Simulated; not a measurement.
Reference: CdS (P6_3mc), PBE with spin-orbit coupling, rigid bands (plane waves, PAW); axes and stresses refer to this cell.

```yaml
crystal:
  lattice:
    - [4.12381, 0.00000, 0.00000]
    - [-2.06191, 3.57133, 0.00000]
    - [0.00000, 0.00000, 6.71000]
  atoms:
    - { symbol: Cd, position: [0.33333, 0.66667, 0.99925] }
    - { symbol: Cd, position: [0.66667, 0.33333, 0.49925] }
    - { symbol: S, position: [0.33333, 0.66667, 0.37575] }
    - { symbol: S, position: [0.66667, 0.33333, 0.87575] }
```

The hole mass along z is 1.53 mₑ and the electron conductivity mass comes out as 0.146 mₑ. The Seebeck coefficient, n-type 1e19 cm⁻³ comes out as -88 μV/K.

```
Change                                                            hole mass along z  electron conductivity mass  Seebeck coefficient, n-type 1e19 cm⁻³
----------------------------------------------------------------  -----------------  --------------------------  -------------------------------------
biaxial stress in the c plane of -2.4 GPa (compression positive)            0.51 mₑ                    0.142 mₑ                               -86 μV/K
hydrostatic pressure of -0.8 GPa (compression positive)                     1.55 mₑ                    0.144 mₑ                                    [?]
hydrostatic pressure of -1.6 GPa (compression positive)                     1.58 mₑ                    0.142 mₑ                                    [?]
hydrostatic pressure of 1.6 GPa (compression positive)                      1.50 mₑ                    0.149 mₑ                               -90 μV/K
hydrostatic pressure of 4.8 GPa (compression positive)                      1.44 mₑ                    0.155 mₑ                               -93 μV/K
uniaxial stress along c of -3.2 GPa (compression positive)                  1.78 mₑ                         [?]                                    [?]
```

Task: What belongs in the gaps?

Result: 
- hydrostatic pressure of -0.8 GPa (compression positive), Seebeck coefficient, n-type 1e19 cm⁻³: -87 μV/K
- hydrostatic pressure of -1.6 GPa (compression positive), Seebeck coefficient, n-type 1e19 cm⁻³: -86 μV/K
- uniaxial stress along c of -3.2 GPa (compression positive), electron conductivity mass: 0.140 mₑ
- uniaxial stress along c of -3.2 GPa (compression positive), Seebeck coefficient, n-type 1e19 cm⁻³: -85 μV/K

Masses are for dilute carriers at 300 K, harmonic means over directions unless an axis is named. Seebeck coefficients are for the stated density at 300 K, with one relaxation time for all states and whether or not that doping can be reached. Cells and atoms were relaxed with PBEsol, and stresses and pressures are the targets of that relaxation; the bands are PBE's at these cells. The structure type is held under load, also where the real crystal would transform.
